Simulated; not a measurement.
HgS under a change: uniaxial strain ε_xx = +1.71 %

Take HgS (space group P3_221, No. 154; a = 4.465 Å, c = 9.758 Å; made of chains) as the base. Axes: x lies along a and z along c of the hexagonal cell.

Now apply this change: the cell is stretched by 1.71 % along x with no lateral relaxation, atoms relaxed at fixed cell.

All numbers come from PBE/PAW, without spin-orbit coupling. Γ-centred 9×9×4 mesh, Fermi–Dirac width 0.05 eV.

Volume per atom: 28.56 Å³ (base 28.08 Å³)
Space group: C2 (No. 5) (base P3_221 (No. 154))
Shortest interatomic distance: 2.371 Å (base 2.373 Å)
Energy relative to the base (free energy F): +0.3 meV/atom
Pressure (mean of the normal stresses, compression positive): -0.10 GPa (base 0.00 GPa)
Band gap: 1.87 eV (an upper bound: an edge found on the path is not a true extremum; the changed cell) (base 1.83 eV)
Largest internal atomic displacement: 0.035 Å
Stress (xx, yy, zz, yz, xz, xy; compression positive): (-0.19, -0.04, -0.05, 0.04, 0.00, 0.00) GPa

Final structure:

```xyz
6
Lattice="4.5413 0.0000 0.0000 -2.2706 3.8667 0.0000 0.0000 0.0000 9.7582" Properties=species:S:1:pos:R:3 pbc="T T T"
Hg     3.5166     0.0000     6.5055
Hg    -1.7617     2.9833     3.2505
Hg     0.5089     0.8835     0.0022
S      1.9943     0.0000     1.6264
S     -0.9937     1.7256     8.1317
S      1.2770     2.1412     4.8793
```

With Hg present, leaving out spin-orbit coupling can change the band edges. Whether these cells are dynamically stable was not tested. No dispersion term is included, though the crystal is made of layers, chains or molecules, so its spacings can come out too wide.
